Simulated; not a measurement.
Results of dielectric-dependent PBEsol hybrid (plane waves, PAW) for GaAlSb2 (R3m, No. 160, 4 atoms in the cell; start mp-1228895).

Run with plane-wave cutoff 460 eV, 8×8×8 k mesh, Fermi–Dirac smearing 0.01 eV, exact-exchange fraction 0.064 as found, scalar-relativistic PAW data made under PBE.

Cell (relaxed with PBEsol):

Space group R3m, hexagonal axes (No. 160); a = b = 4.339 Å, c = 21.255 Å, α = β = 90.00°, γ = 120.00°

| atom | site | symmetry | x | y | z |
|---|---|---|---|---|---|
| Al | 3a | 3m | 0.0000 | 0.0000 | 0.0001 |
| Ga | 3a | 3m | 0.0000 | 0.0000 | 0.4999 |
| Sb | 3a | 3m | 0.0000 | 0.0000 | 0.8746 |
| Sb | 3a | 3m | 0.0000 | 0.0000 | 0.3753 |
(The calculation used a cell of 4 atoms; values per cell refer to that cell.)

Problem. What does this level give for the band gap?

Solution. 
- band gap: 0.58 eV (on the SCF k mesh)

Note: cell and atoms aren't relaxed at this level (pressure -0.3 GPa).

Spin–orbit coupling is not included; with these elements it can move the gap by several tenths of an eV or more.

Static lattice: no zero-point or thermal effects.

A start named mp-… is a Materials Project structure, which need not be a measured phase.

The program is an electronic-structure code.
